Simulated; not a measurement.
A (0001) superlattice of 14 layers of ZnS and 6 of CdS (both in the wurtzite type), in-plane lattice that of ZnS; the cell holds Zn14S20Cd6 (ZnS held in this type, which need not be the stable form). The layers are 44.1 Å (ZnS) and 22.0 Å (CdS) thick, and the averaged potential energy of an electron has a slope of +2.9 MV/cm × e in ZnS.

All values below come from PBE (plane waves to 420 eV, PAW). Scalar-relativistic, without spin–orbit coupling. Its k-point mesh 9×9×1, Fermi–Dirac width 0.01 eV.

Question: What slope does periodicity ask of CdS, and what drop builds up across ZnS?

Answer: The potential must return over a period, so the slope in CdS is −(+2.9) × 44.1 / 22.0 ≈ -5.7 MV/cm × e (with the ZnS slope taken before rounding) if the steps at the two interfaces cancel; the supercell shows -5.7. The drop across ZnS, its unrounded slope times its thickness, is 1.26 eV.
